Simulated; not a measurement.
BeS under load (space group R3m), PBEsol with spin-orbit coupling, rigid bands. Condition of this run: uniaxial stress along [111] of -1 GPa (compression positive) (the target of the relaxation). Band gap 2.87 eV, N_c = 1.96e19 cm⁻³ and N_v = 2.97e19 cm⁻³ at 300 K, conductivity masses of 0.368 mₑ (electrons) and 0.759 mₑ (holes). Take k_BT = 0.02585 eV.

A film of it is 5 nm thick. Estimate the confinement energies in an infinite well.

ħ²π²/(2m t²) = 0.376 eV·nm²/(m/mₑ × t²) gives 40.9 meV for electrons and 19.8 meV for holes, so the gap would widen to about 2.93 eV. Finite barriers and nonparabolic bands lower this, and with several valleys or bands the heaviest mass along the normal sets the lowest level, not this average.

What thermal injection velocity √(2k_BT/πm) limits a ballistic channel?

8.87e6 cm/s for electrons and 6.18e6 cm/s for holes, a ratio of √(m_h/m_e) = 1.44, for dilute carriers.

Find the intrinsic carrier density and the intrinsic Fermi level.

n_i = √(N_c N_v) exp(−E_g/2k_BT) = 2.41e19 × exp(−55.51) = 1.9e-5 cm⁻³. The level lies (k_BT/2) ln(N_v/N_c) = 5 meV from mid-gap (positive towards the conduction band). Each 0.1 eV added to the gap lowers n_i by a factor of 6.9.

Rigid bands with the computed gap; masses take one relaxation time for all states.
